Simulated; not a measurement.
Base system: ZnSiP₂ in the chalcopyrite structure (space group I-42d, No. 122; a = 5.353 Å, c = 10.446 Å). Axes: x, y, z lie along a, b, c of the conventional cell.

Computed with Kohn–Sham DFT with the PBEsol functional, run with PAW and 420 eV plane waves, no spin-orbit coupling, earlier PAW set.

Modification: tensor shear ε_xz = −0.95 % (engineering shear γ = -0.0190), atoms relaxed at fixed cell.

### Question
Predict the stress tensor and what it implies for the stiffness.

### Answer
Stress of the strained cell less that of the base (GPa, compression positive):
```
   0.02    0.00    1.36
   0.00    0.00    0.00
   1.36    0.00    0.01
```

Then −Δσ/γ with γ = 2ε = -0.0190 gives relaxed-ion elastic constants: C55 ≈ 72 GPa.

Whether these cells are dynamically stable was not tested.
